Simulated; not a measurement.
## BaS, response to strain

The parent structure is BaS in the rock salt structure (space group Fm-3m, No. 225; a = 6.429 Å). Axes: x, y, z lie along the cube axes.

Strains are applied to the cell and any free atomic positions relax.

All numbers come from plane-wave PAW DFT at the PBE level (unnamed code 420 eV), no spin-orbit coupling.

Notes on the quantities. energy relative to the base: free energy F.

| uniaxial strain ε_zz (%) | energy relative to the base (meV/atom) |
|---|---|
| 0 | 0.0 |
| 0.5 | 0.2 |
| 1 | 0.9 |
| 1.5 | 2.0 |
| 2 | ? |
| 2.5 | 5.2 |
| 3 | 7.4 |

### Question
Fit ΔE = Aε² + Bε³ (ε in %) to the rows shown and predict the withheld row.

### Answer
Least squares on the printed values gives A = 0.927 and B = -0.035 meV/atom (largest residual 0.0 meV/atom); this predicts 3.4 meV/atom, and the run gives 3.4 meV/atom, in agreement.

Whether these cells are dynamically stable was not tested.
